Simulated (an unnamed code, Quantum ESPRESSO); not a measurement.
## Code comparison for YSe (Fm-3m, 2 atoms in the cell)

Zone-centre phonon calculation.

```yaml
crystal:
  lattice:
    - [0.00000, 2.87839, 2.87839]
    - [2.87839, 0.00000, 2.87839]
    - [2.87839, 2.87839, 0.00000]
  atoms:
    - { symbol: Y, position: [0.50000, 0.50000, 0.50000] }
    - { symbol: Se, position: [0.00000, 0.00000, 0.00000] }
```

Shared settings, as the unnamed code writes them: kpoints.mp_grid.grid = 8 8 8; scf.occupations.method = gaussian; scf.occupations.width = 0.2 eV. Potentials and cutoffs stand in the table.

```tsv
code	model	highest zone-centre frequency (cm⁻¹)	cutoff
unnamed code	LDA (PW92), PAW files made with PBE	195	default
Quantum ESPRESSO	LDA (PZ), GBRV 1.5 ultrasoft (LDA) pseudopotentials	195	40 Ry
```

The spread over the programs that give each value: highest zone-centre frequency the same when rounded to the nearest cm⁻¹.

The same LDA comes in different parametrisations, which differ slightly.

The starting cell comes from a database of computed structures (which also holds hypothetical and non-ambient phases and stackings), without a prior relaxation at this level.

Keys are those of the unnamed code.
